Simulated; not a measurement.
**Band edges of zincblende ZnSe (F-43m) under hydrostatic pressure**

Cell and atoms are relaxed with PBEsol to each stress (compression positive); bands and masses by PBEsol with spin-orbit coupling, rigid bands (plane waves, PAW).

```cif
data_Se4Zn4
_chemical_formula_sum 'Zn4 Se4'
_space_group_name_H-M_alt 'F-43m'
_space_group_IT_number 216
_space_group_name_Hall 'F -4 2 3'
_cell_length_a 5.63325
_cell_length_b 5.63325
_cell_length_c 5.63325
_cell_angle_alpha 90.000
_cell_angle_beta 90.000
_cell_angle_gamma 90.000
loop_
_atom_site_label
_atom_site_type_symbol
_atom_site_symmetry_multiplicity
_atom_site_Wyckoff_symbol
_atom_site_fract_x
_atom_site_fract_y
_atom_site_fract_z
_atom_site_occupancy
Zn1 Zn 4 a 0.00000 0.00000 0.00000 1
Se1 Se 4 c 0.25000 0.25000 0.25000 1
```
(The calculation used a cell of 2 atoms; values per cell refer to that cell.)

```json
[
 {"stress (GPa)": "-2.00", "ln(V/V₀) (%)": "3.32", "gap (eV)": "0.986", "mean mₑ*": "0.094"},
 {"stress (GPa)": "0", "ln(V/V₀) (%)": "0", "gap (eV)": "1.114", "mean mₑ*": "0.100"},
 {"stress (GPa)": "2.00", "ln(V/V₀) (%)": "-2.86", "gap (eV)": "1.228", "mean mₑ*": "0.106"},
 {"stress (GPa)": "5.00", "ln(V/V₀) (%)": "-6.59", "gap (eV)": "1.381", "mean mₑ*": "0.112"},
 {"stress (GPa)": "10.00", "ln(V/V₀) (%)": "-11.73", "gap (eV)": "1.598", "mean mₑ*": "0.122"}
]
```

 Masses are conductivity masses at 300 K in electron masses, harmonic means over x, y and z.

Estimate the bulk modulus from the two loads next to zero.

B ≈ −Δp/Δln V = 4.00 GPa/6.18 % = 65 GPa (PBEsol), a mean over this interval.

How fast does the gap move on either side of zero load?

Under tension, (0.986 − 1.114) eV over -2.00 GPa = 64 meV/GPa, or about -3.9 eV per unit ln V; under compression, (1.228 − 1.114) eV over 2.00 GPa = 57 meV/GPa, or about -4.0 eV per unit ln V. The two slopes part by 7 meV/GPa. Band edges are resolved to about 0.002 eV, so the difference is real, and the slope per GPa goes on falling in the rows at higher pressure. Per unit ln V the two sides nearly agree: most of the change comes from the crystal growing stiffer as it is compressed.

Masses are those of dilute carriers in rigid bands with one relaxation time, without polarons. Third decimals of gaps are kept for the arithmetic. Every relaxation keeps the zincblende phase (space group F-43m under this load), so a transition, a distortion that breaks the symmetry or fracture can't show.
